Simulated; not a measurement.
Input for (SrO)14/(LiCl)2 rock salt (110) superlattice on LiCl:

Input:
```yaml
crystal:
  lattice:
    - [3.6415999, 0.0, 0.0]
    - [0.0, 5.15, 0.0]
    - [0.0, 0.0, 29.5535279]
  atoms:
    - { symbol: Sr, position: [0.0, 0.0, 0.0] }
    - { symbol: O, position: [0.0, 0.5, 0.0] }
    - { symbol: Sr, position: [0.5, 0.5, 0.0626271] }
    - { symbol: O, position: [0.5, 0.0, 0.0626271] }
    - { symbol: Sr, position: [0.0, 0.0, 0.1252542] }
    - { symbol: O, position: [0.0, 0.5, 0.1252542] }
    - { symbol: Sr, position: [0.5, 0.5, 0.1878813] }
    - { symbol: O, position: [0.5, 0.0, 0.1878813] }
    - { symbol: Sr, position: [0.0, 0.0, 0.2505084] }
    - { symbol: O, position: [0.0, 0.5, 0.2505084] }
    - { symbol: Sr, position: [0.5, 0.5, 0.3131355] }
    - { symbol: O, position: [0.5, 0.0, 0.3131355] }
    - { symbol: Sr, position: [0.0, 0.0, 0.3757627] }
    - { symbol: O, position: [0.0, 0.5, 0.3757627] }
    - { symbol: Sr, position: [0.5, 0.5, 0.4383898] }
    - { symbol: O, position: [0.5, 0.0, 0.4383898] }
    - { symbol: Sr, position: [0.0, 0.0, 0.5010169] }
    - { symbol: O, position: [0.0, 0.5, 0.5010169] }
    - { symbol: Sr, position: [0.5, 0.5, 0.563644] }
    - { symbol: O, position: [0.5, 0.0, 0.563644] }
    - { symbol: Sr, position: [0.0, 0.0, 0.6262711] }
    - { symbol: O, position: [0.0, 0.5, 0.6262711] }
    - { symbol: Sr, position: [0.5, 0.5, 0.6888982] }
    - { symbol: O, position: [0.5, 0.0, 0.6888982] }
    - { symbol: Sr, position: [0.0, 0.0, 0.7515253] }
    - { symbol: O, position: [0.0, 0.5, 0.7515253] }
    - { symbol: Sr, position: [0.5, 0.5, 0.8141524] }
    - { symbol: O, position: [0.5, 0.0, 0.8141524] }
    - { symbol: Li, position: [0.0, 0.0, 0.8762711] }
    - { symbol: Cl, position: [0.0, 0.5, 0.8762711] }
    - { symbol: Li, position: [0.5, 0.5, 0.9378813] }
    - { symbol: Cl, position: [0.5, 0.0, 0.9378813] }
basis:
  ecutwfc: 420
  ecutrho_ratio: 4
  xc_grid: 2
kpoints:
  mp_grid: { grid: [7, 5, 1] }
hamiltonian:
  xc: pbe
  dispersion: none
  pseudopotentials: { kind: paw }
scf:
  n_extra_bands: 19
  occupations: { method: fermi_dirac, width: 0.01 }
output:
  forces: true
  stress: true
  eigenstates:
    kpoints:
      - [0, 0, 0]
      - [0, 0, 0.5]
      - [0.5, 0.5, 0]
      - [0.5, 0, 0]
      - [0, 0.5, 0]
    e_range: [-4.0, 6.0]
    localisation: true
relax:
  f_tol: 0.02
  max_steps: 60
  cell: { fix: [a, b, angles], stress_tol: 0.08 }
```

These are PBE (plane waves to 420 eV, PAW) values and carry that method's errors. Spin–orbit coupling is left out. Its k-point mesh 7×5×1, Fermi–Dirac width 0.01 eV.

### Question
What does the end of the output print (band table and long remarks left out, numbers rounded to eight decimals)?

### Answer
```
SCF converged after 6 iterations
Free energy (F): -60179.586781 eV
Harris-Foulkes:  -60179.586781 eV  (|F-HF|=2.55e-10)
Internal energy: -60179.586781 eV  (E = F + TS)
E sigma→0 (E₀):  -60179.586781 eV
Fermi energy:    8.749567 eV
--- Per-component energies (eV) ---
  E_band       = -1151.577459
  E_kinetic    = 6281.765695
  E_local      = -16767.160623  (includes V_loc(G=0)·N_el)
  E_nonlocal   = 3491.889606
  E_hartree    = 5410.980578
  E_xc         = -3726.271562
  E_vxc        = -3899.029409  (∫ρ·V_xc dr)
  E_paw        = -41292.791082  (= ΣΔE_a)
  E_vpaw       = -1081.036274  (= ΣTr[D̂ρ^β])
  E_aug_tail   = 0.033711  (compensation charges beyond the density's cutoff)
  E_ewald      = -13578.033106
  E_smearing   = 0.000000  (= −TS)
  E_closure    = 0.000000  (closes the sum)
  Σ components = -60179.586781   (vs F -60179.586781, Δ=0.00e0)
--- Forces (eV/Å), atoms counted from 1 ---
  atom   1  Sr     0.00000000     0.00000000     0.01433680
  atom   2  O     0.00000000    0.00000000    -0.01020009
  atom   3  Sr    0.00000000    0.00000000    -0.01033386
  atom   4  O     0.00000000    0.00000000    -0.00134325
  atom   5  Sr    0.00000000    0.00000000    -0.00240510
  atom   6  O     0.00000000    0.00000000    -0.00459790
  atom   7  Sr     0.00000000     0.00000000     0.00710882
  atom   8  O      0.00000000     0.00000000     0.00688922
  atom   9  Sr    0.00000000    0.00000000    -0.00279864
  atom  10  O     0.00000000    0.00000000    -0.00455750
  atom  11  Sr     0.00000000     0.00000000     0.00362109
  atom  12  O      0.00000000     0.00000000     0.00349710
  atom  13  Sr    0.00000000    0.00000000    -0.00172217
  atom  14  O     0.00000000    0.00000000    -0.00227788
  atom  15  Sr     0.00000000     0.00000000     0.00172217
  atom  16  O      0.00000000     0.00000000     0.00227788
  atom  17  Sr    0.00000000    0.00000000    -0.00362109
  atom  18  O     0.00000000    0.00000000    -0.00349710
  atom  19  Sr     0.00000000     0.00000000     0.00279864
  atom  20  O      0.00000000     0.00000000     0.00455750
  atom  21  Sr    0.00000000    0.00000000    -0.00710882
  atom  22  O     0.00000000    0.00000000    -0.00688922
  atom  23  Sr     0.00000000     0.00000000     0.00240510
  atom  24  O      0.00000000     0.00000000     0.00459790
  atom  25  Sr     0.00000000     0.00000000     0.01033386
  atom  26  O      0.00000000     0.00000000     0.00134325
  atom  27  Sr    0.00000000    0.00000000    -0.01433680
  atom  28  O      0.00000000     0.00000000     0.01020009
  atom  29  Li    0.00000000    0.00000000    -0.00561897
  atom  30  Cl     0.00000000     0.00000000     0.00255978
  atom  31  Li     0.00000000     0.00000000     0.00561897
  atom  32  Cl    0.00000000    0.00000000    -0.00255978
  max |Σ_I F_I| component: 3.47e-18 eV/Å
--- Stress (GPa, compression-positive) ---
        1.464412       0.000000       0.000000
        0.000000       0.963794      0.000000
        0.000000      0.000000       0.032939
  P = ⅓ Tr σ = 0.8204 GPa (8.204 kbar)
--- Relaxed structure (8 steps of the walk, 8 accepted, 1 SCFs on fresh bases) ---
  F+E_penalty+E_count = -60179.58678149 eV   max|allowed force component| = 1.434e-2 eV/Å   (the final SCF, on the basis selected at the relaxed cell)
  cell:  # Å, volume = 558.7485 Å³
    - [3.6415999, 0.0, 0.0]
    - [0.0, 5.15, 0.0]
    - [0.0, 0.0, 29.79318484]
  atoms:
    - { symbol: Sr, position: [0.0, 0.0, 0.00618235] }
    - { symbol: O, position: [0.0, 0.50000000, 0.00566818] }
    - { symbol: Sr, position: [0.5, 0.50000000, 0.06540421] }
    - { symbol: O, position: [0.5, 0.0, 0.06527260] }
    - { symbol: Sr, position: [0.0, 0.0, 0.12856985] }
    - { symbol: O, position: [0.0, 0.50000000, 0.12880894] }
    - { symbol: Sr, position: [0.5, 0.50000000, 0.19001281] }
    - { symbol: O, position: [0.5, 0.0, 0.18981141] }
    - { symbol: Sr, position: [0.0, 0.0, 0.25221347] }
    - { symbol: O, position: [0.0, 0.50000000, 0.25236973] }
    - { symbol: Sr, position: [0.5, 0.50000000, 0.31408058] }
    - { symbol: O, position: [0.5, 0.0, 0.31396267] }
    - { symbol: Sr, position: [0.0, 0.0, 0.37610605] }
    - { symbol: O, position: [0.0, 0.50000000, 0.37620514] }
    - { symbol: Sr, position: [0.5, 0.50000000, 0.43804636] }
    - { symbol: O, position: [0.5, 0.0, 0.43794727] }
    - { symbol: Sr, position: [0.0, 0.0, 0.50007183] }
    - { symbol: O, position: [0.0, 0.50000000, 0.50018974] }
    - { symbol: Sr, position: [0.5, 0.50000000, 0.56193895] }
    - { symbol: O, position: [0.5, 0.0, 0.56178269] }
    - { symbol: Sr, position: [0.0, 0.0, 0.62413960] }
    - { symbol: O, position: [0.0, 0.50000000, 0.62434100] }
    - { symbol: Sr, position: [0.5, 0.50000000, 0.68558256] }
    - { symbol: O, position: [0.5, 0.0, 0.68534348] }
    - { symbol: Sr, position: [0.0, 0.0, 0.74874820] }
    - { symbol: O, position: [0.0, 0.50000000, 0.74887981] }
    - { symbol: Sr, position: [0.5, 0.50000000, 0.80797006] }
    - { symbol: O, position: [0.5, 0.0, 0.80848423] }
    - { symbol: Li, position: [0.0, 0.0, 0.85633995] }
    - { symbol: Cl, position: [0.0, 0.50000000, 0.88208504] }
    - { symbol: Li, position: [0.5, 0.50000000, 0.95781246] }
    - { symbol: Cl, position: [0.5, 0.0, 0.93206737] }
```

Cost: roughly 8 core-minutes.
